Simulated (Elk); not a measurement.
Elk 10.2.4, DFT, PBE, all-electron FP-LAPW, Elk's shipped species files: cubic perovskite SrTiO3 (SrTiO3), 5 atoms. Basis and mesh were picked for this test and aren't claimed converged.

```yaml
cell: 3.90, 3.90, 3.90 Å; 90, 90, 90°
task: ground state
xctype: 20
swidth: 0.001 Hartree
k mesh (ngridk): 11×11×11
maxscl: 100
mixtype: 3 (default)
mixsdb: 5 (default)
broydpm: [0.4, 0.15] (default)
rgkmax: 7 (default)
empty states an atom (nempty): 4 (default)
epspot (Hartree): 1e-06 (default)
epsengy (Hartree): 0.0001 (default)
k-points after symmetry: 56
largest_matrix_size: 401
valence_states: 40
```

It runs on a single node (AMD EPYC (Zen 5), 96 cores on 1 socket, no SMT, 12 L3 cache groups; 94 cores' worth of CPU time may be used).

Unless noted, each time is the median wall time of two to five repeats, run one at a time on the otherwise empty machine; start-up is included. Unless noted, each process is bound to its own block of adjacent cores. Build: conda-forge: no MPI, OpenMP (GNU), OpenBLAS with its own threads, FFTW. Other compilers and libraries give other times. Scratch files lie in a memory file system.

Started as
```bash
OMP_NUM_THREADS=32 OPENBLAS_NUM_THREADS=1 elk
```
(32 threads, 1 BLAS thread, rgkmax = 7 (default)) it takes 6.8 s (the faster of two runs; the other took 26 s) and 18 self-consistent loops.

Estimate the wall time with rgkmax = 6.

About 4.1 s (2 runs within 2 %), against 6.8 s for the faster run with the default. The largest matrix goes from 401 to 287. Change in the result: energy 390 meV/atom.
